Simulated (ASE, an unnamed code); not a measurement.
One thermal frame of CuAu, cell Cu27Au27, brought to this temperature after a much hotter stage [in the CHGNet run: it was liquid; mean temperature 1255 K (target 1270 K); density 12.34 g/cm³, volume +22 % from the start crystal's], 1270 K, computed in the unnamed code (plane waves, PAW) at several levels on the same positions and k-sampling (one point, (1/4, 1/4, 1/4)); no spin polarisation or spin-orbit coupling.

The frame comes from MD with CHGNet (ASE). The base level is PBE, large-core Au (cutoff 420 eV), whose static pressure on this k-sampling is -0.7 GPa. On the run's last frame a denser k-mesh moved the forces by 0.049 eV/Å rms, the static pressure by -0.04 GPa and the free energy by 2 meV/atom, which is about how far such values are converged. CHGNet's forces on these frames are only 0.83 times the DFT ones, so the liquid was sampled on a softer energy surface than DFT's. That check is the base level's. Differences between levels on one k-sampling err less than the absolute values. The r2SCAN run treats more of Au's electrons as valence (1026 valence electrons in the cell against the base's 810), so its differences from the base hold the change of core as well as that of functional. Cutoffs of the other levels: 500 eV for r2SCAN, the files' default (420 eV for most) otherwise. Volume per atom 17.52 Å³.

```
level               static pressure less the base's (GPa)  rms force change from the base (eV/Å)                           cost
------------------  -------------------------------------  -------------------------------------  -----------------------------
PBE, large-core Au                                      0                                      0                         (base)
r2SCAN                                         (withheld)                             (withheld)  around 3 core-minutes (rough)
```

What belongs in the gaps?


- r2SCAN, static pressure less the base's (GPa): -3.6
- r2SCAN, rms force change from the base (eV/Å): 0.08

The unnamed code is an electronic-structure program.
